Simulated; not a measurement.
A 37-atom cell of C interstitial in TiAl (P4/mmm), charge 0, off equilibrium (a step of a relaxation). Level of theory: PBE, PAW (plane waves to 420 eV). 4×4×5 shifted k-points, no spin polarisation. The relaxation began from host sites. No random moves were made, so the site's symmetry is held. Other starts of this defect can end lower.

```
37
Lattice="8.468 0.000 0.000 0.000 8.468 0.000 0.000 0.000 8.153" Properties=species:S:1:pos:R:3 pbc="T T T"
Ti     1.411     1.411     2.038
Al     0.000     0.000     0.000
Ti     1.411     1.411     6.115
Al     0.000     0.000     4.077
Ti     1.411     4.234     2.038
Al     0.000     2.822     0.000
Ti     1.411     4.234     6.115
Al     0.000     2.822     4.077
Ti     1.411     7.056     2.038
Al     0.000     5.645     0.000
Ti     1.411     7.056     6.115
Al     0.000     5.645     4.077
Ti     4.234     1.411     2.038
Al     2.822     0.000     0.000
Ti     4.234     1.411     6.115
Al     2.822     0.000     4.077
Ti     4.234     4.234     2.038
Al     2.822     2.822     0.000
Ti     4.234     4.234     6.115
Al     2.822     2.822     4.077
Ti     4.234     7.056     2.038
Al     2.822     5.645     0.000
Ti     4.234     7.056     6.115
Al     2.822     5.645     4.077
Ti     7.056     1.411     2.038
Al     5.645     0.000     0.000
Ti     7.056     1.411     6.115
Al     5.645     0.000     4.077
Ti     7.056     4.234     2.038
Al     5.645     2.822     0.000
Ti     7.056     4.234     6.115
Al     5.645     2.822     4.077
Ti     7.056     7.056     2.038
Al     5.645     5.645     0.000
Ti     7.056     7.056     6.115
Al     5.645     5.645     4.077
C      1.482     1.411     0.000
```

### Question
Which atoms (counted from 1) feel the largest forces, and how much energy is released by the end of this relaxation?

### Answer

```json
[
 {"atom": "Al14", "Fx": "0.94", "Fy": "-1.03", "Fz": "0.00", "size (eV/Å)": "1.39"},
 {"atom": "Al18", "Fx": "0.94", "Fy": "1.03", "Fz": "0.00", "size (eV/Å)": "1.39"},
 {"atom": "C37", "Fx": "-1.23", "Fy": "0.00", "Fz": "0.00", "size (eV/Å)": "1.23"},
 {"atom": "Al6", "Fx": "-0.39", "Fy": "0.33", "Fz": "0.00", "size (eV/Å)": "0.51"},
 {"atom": "Al2", "Fx": "-0.39", "Fy": "-0.33", "Fz": "0.00", "size (eV/Å)": "0.51"}
]
```
Relaxation lowers the energy by 0.30 eV.
